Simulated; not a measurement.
**K2Se, pressure series**

The parent structure is K2Se in the anti-fluorite structure (space group Fm-3m, No. 225; a = 7.6097 Å).

Cell and atoms are relaxed at each pressure.

All numbers come from PBEsol (plane waves to 420 eV, PAW, no SOC).

```tsv
pressure (GPa)	volume per atom (Å³/atom)
-2	43.290
-1	39.265
0	36.721
0.3	36.129
0.7	35.396
1.5	34.121
3	?
5	30.409
10	27.288
```

Task: Fit the third-order Birch–Murnaghan form P(V) = (3B₀/2)[(V₀/V)^(7/3) − (V₀/V)^(5/3)]·[1 + (3/4)(B₀′ − 4)((V₀/V)^(2/3) − 1)] (squares taken in P) to the rows shown and predict the withheld row.

Result: Least squares on the printed values gives V₀ = 36.729 Å³/atom, B₀ = 17.4 GPa, B₀′ = 4.4; this predicts 32.270 Å³/atom, and the run gives 32.282 Å³/atom, 0.012 higher.

Load acts through the strain it causes; cell and atoms are relaxed under it. Stability against distortions was not tested. Competing high-pressure phases were not computed.

The program is a quantum-chemistry and plane-wave code.
